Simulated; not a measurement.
Start of a relaxation of (MgS)13/(ZnS)2 zinc blende (111) superlattice on MgS (MgS held in this type, which need not be the stable form):

```
CELL_PARAMETERS angstrom
      4.02918     0.00000     0.00000
     -2.01459     3.48937     0.00000
      0.00000     0.00000    48.85657
ATOMIC_POSITIONS crystal
  Mg 0.00000 0.00000 0.00000
  S  0.00000 0.00000 0.05050
  Mg 0.33333 0.66667 0.06734
  S  0.33333 0.66667 0.11784
  Mg 0.66667 0.33333 0.13467
  S  0.66667 0.33333 0.18517
  Mg 0.00000 0.00000 0.20201
  S  0.00000 0.00000 0.25251
  Mg 0.33333 0.66667 0.26934
  S  0.33333 0.66667 0.31985
  Mg 0.66667 0.33333 0.33668
  S  0.66667 0.33333 0.38718
  Mg 0.00000 0.00000 0.40402
  S  0.00000 0.00000 0.45452
  Mg 0.33333 0.66667 0.47135
  S  0.33333 0.66667 0.52185
  Mg 0.66667 0.33333 0.53869
  S  0.66667 0.33333 0.58919
  Mg 0.00000 0.00000 0.60602
  S  0.00000 0.00000 0.65653
  Mg 0.33333 0.66667 0.67336
  S  0.33333 0.66667 0.72386
  Mg 0.66667 0.33333 0.74070
  S  0.66667 0.33333 0.79120
  Mg 0.00000 0.00000 0.80803
  S  0.00000 0.00000 0.85854
  Zn 0.33333 0.66667 0.87411
  S  0.33333 0.66667 0.92085
  Zn 0.66667 0.33333 0.93643
  S  0.66667 0.33333 0.98317
```

Method: PBE (plane waves to 420 eV, PAW). Spin–orbit coupling is left out. Its k-point mesh 9×9×1, Fermi–Dirac width 0.01 eV.

Held fixed: cell quantities a, b, angles; free forces relaxed under 0.02 eV/Å.

**Question.** What does it relax into, and how much energy is released?

**Answer.** The energy falls by 0.043 eV, and the end has space group P3m1, which the start had and the run cannot lower.

```
CELL_PARAMETERS angstrom
      4.02918     0.00000     0.00000
     -2.01459     3.48937     0.00000
      0.00000     0.00000    48.85863
ATOMIC_POSITIONS crystal
  Mg 0.00000 0.00000 0.00023
  S  0.00000 0.00000 0.05075
  Mg 0.33333 0.66667 0.06760
  S  0.33333 0.66667 0.11809
  Mg 0.66667 0.33333 0.13492
  S  0.66667 0.33333 0.18541
  Mg 0.00000 0.00000 0.20222
  S  0.00000 0.00000 0.25270
  Mg 0.33333 0.66667 0.26951
  S  0.33333 0.66667 0.31998
  Mg 0.66667 0.33333 0.33679
  S  0.66667 0.33333 0.38726
  Mg 0.00000 0.00000 0.40407
  S  0.00000 0.00000 0.45455
  Mg 0.33333 0.66667 0.47135
  S  0.33333 0.66667 0.52183
  Mg 0.66667 0.33333 0.53863
  S  0.66667 0.33333 0.58911
  Mg 0.00000 0.00000 0.60592
  S  0.00000 0.00000 0.65639
  Mg 0.33333 0.66667 0.67321
  S  0.33333 0.66667 0.72369
  Mg 0.66667 0.33333 0.74053
  S  0.66667 0.33333 0.79102
  Mg 0.00000 0.00000 0.80781
  S  0.00000 0.00000 0.85842
  Zn 0.33333 0.66667 0.87292
  S  0.33333 0.66667 0.92121
  Zn 0.66667 0.33333 0.93554
  S  0.66667 0.33333 0.98386
```
